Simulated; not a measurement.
Surface energy of the (10-12) surface of hcp Be in its 1x1 cell, outermost plane spacing 0.88 Å in the ideal cut, worked from total energies, which count from the potentials' own zero.

Computed with PBE (plane waves to 420 eV, PAW).

Slab: 16 atoms, 10.1 Å thick at the start (thin: gaps and levels are the slab's own); k 16x7x1, smearing 0.1 eV, dipole-corrected; all atoms relaxed; held to the start's symmetry, so lower structures may exist; no spin, no spin-orbit, no U.

```
quantity                                             value
-------------------------------------------  -------------
slab, Be16                                   -1480.8439 eV
bulk cell, Be2, on the slab's in-plane mesh   -185.5291 eV
area of one face                                 11.985 Å²
```

Question: What surface energy follows, as the mean over the slab's two faces?

Answer: the slab holds N = 8 bulk cells, so E(slab) − N·E(bulk) = 3.389 eV. Divided by 2A = 23.97 Å² this is 141.4 meV/Å², and with 1 eV/Å² = 16.02 J/m², γ = 2.27 J/m².
